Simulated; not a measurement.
Response to strain in CsCaBr3

Base system: CsCaBr3 in the cubic perovskite structure (space group Pm-3m, No. 221; a = 5.640 Å; a cell from a computed database, its experimental status unchecked). Axes: x, y, z lie along the cube axes.

Strains are applied to the cell and any free atomic positions relax; under biaxial strain the out-of-plane vector relaxes too.

Levels (PAW): PBEsol (420 eV, no spin-orbit coupling); r2SCAN (500 eV, without spin-orbit coupling); HSE06 (420 eV, without spin-orbit coupling).

Band gaps by level, all at the geometries relaxed with PBEsol:

```csv
case,PBEsol,r2SCAN,HSE06
base,4.40 eV,5.29 eV,5.75 eV
"biaxial strain −3.30 %, plane normal [001], relaxed out of plane",4.48 eV,5.19 eV,5.83 eV
"biaxial strain +2.69 %, plane normal [001], relaxed out of plane",4.26 eV,___,5.59 eV
isotropic strain −3.09 %,4.55 eV,___,___
isotropic strain −1.24 %,4.51 eV,5.27 eV,5.86 eV
```

**Question.** What belongs in the blanks?

**Answer.** 
- biaxial strain +2.69 %, plane normal [001], relaxed out of plane, r2SCAN: 5.15 eV
- isotropic strain −3.09 %, r2SCAN: 5.22 eV
- isotropic strain −3.09 %, HSE06: 5.98 eV

Single points use the geometry relaxed with PBEsol. HSE06 was sampled on its mesh, a few special points and the semilocal edge points, so its gap is an upper bound. No phonon test of stability was made. Many cubic perovskites are stable only at high temperature; tilts and polar distortions were not tested.
